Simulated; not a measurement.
Consider MgB2 (space group P6/mmm, No. 191; relaxed with 0.1 eV smearing).

```yaml
crystal:
  lattice:
    - [3.07530, 0.00000, 0.00000]
    - [-1.53765, 2.66329, 0.00000]
    - [0.00000, 0.00000, 3.52482]
  atoms:
    - { symbol: Mg, position: [0.00000, 0.00000, 0.00000] }
    - { symbol: B, position: [0.66667, 0.33333, 0.50000] }
    - { symbol: B, position: [0.33333, 0.66667, 0.50000] }
```

Cartesian axes are those of the cell as printed.

Calculations: PBE (PAW; 420 eV plane waves; without spin-orbit coupling).

One thing is altered: uniaxial strain ε_zz = +3.00 %, all other strain components held at zero; the atoms relax in the strained cell.

Problem. Predict the stress tensor and what it implies for the stiffness.

Solution. Stress of the strained cell less that of the base (GPa, compression positive):
```
   -0.8     0.0     0.0
    0.0    -0.8     0.0
    0.0     0.0    -7.6
```

Then −Δσ_ii/ε with ε = 0.0300 gives secant stiffness values (nonlinear terms included at this strain): C33 ≈ 254 GPa, C13 ≈ 25 GPa and C23 ≈ 25 GPa.

As a check, the harmonic strain energy −½ V₀ Δσ:ε is 6.9 meV/atom; the computed energy rise is 7.0 meV/atom.

Whether these cells are dynamically stable was not tested. All final runs are without spin polarisation.
